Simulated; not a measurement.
# TiCo, thickness series

The reference is TiCo in the CsCl type structure (space group Pm-3m, No. 221; a = 2.9405 Å; ferromagnetic in this calculation, though the real compound is paramagnetic). Axes: x, y, z lie along the cube axes.

Free-standing slabs (2 atom(s) a layer) normal to [110] with 15 Å of vacuum; in-plane cell held at bulk.

All numbers come from PBEsol (plane waves to 420 eV, PAW, no spin-orbit coupling).

Notes on the quantities. layer's space group: with vacuum.

| variant | magnetic state | shortest interatomic distance | layer's space group | largest site moment | thickness between the outermost nuclei |
|---|---|---|---|---|---|
| base | ferromagnetic | 2.547 Å | – | 0.75 μB | – |
| 1 layer | ferrimagnetic | 2.547 Å | Pmmm (No. 47) | ? | – |
| 2 layers | non-magnetic | 2.357 Å | Pmma (No. 51) | 0.00 μB | 2.13 Å |
| 3 layers | non-magnetic | 2.370 Å | Pmmm (No. 47) | 0.00 μB | 4.26 Å |
| 4 layers | non-magnetic | 2.345 Å | Pmma (No. 51) | 0.00 μB | 6.33 Å |
| 5 layers | non-magnetic | ? | Pmmm (No. 47) | 0.00 μB | 8.38 Å |
| 6 layers | ferromagnetic | 2.349 Å | Pmma (No. 51) | 0.64 μB | 10.50 Å |

Q: What belongs in the blanks?

A: 
- 1 layer, largest site moment: 1.12 μB
- 5 layers, shortest interatomic distance: 2.342 Å

The magnetic state is the one reached from the starting moments; the real material's order can differ, and small cells can't hold many antiferromagnetic ones. No phonon test of stability was made. Seeded moments were not kept for 2 layers, 3 layers, 4 layers and 5 layers; the slab of 6 layers stayed ferromagnetic.

The program is a code for electronic structure.
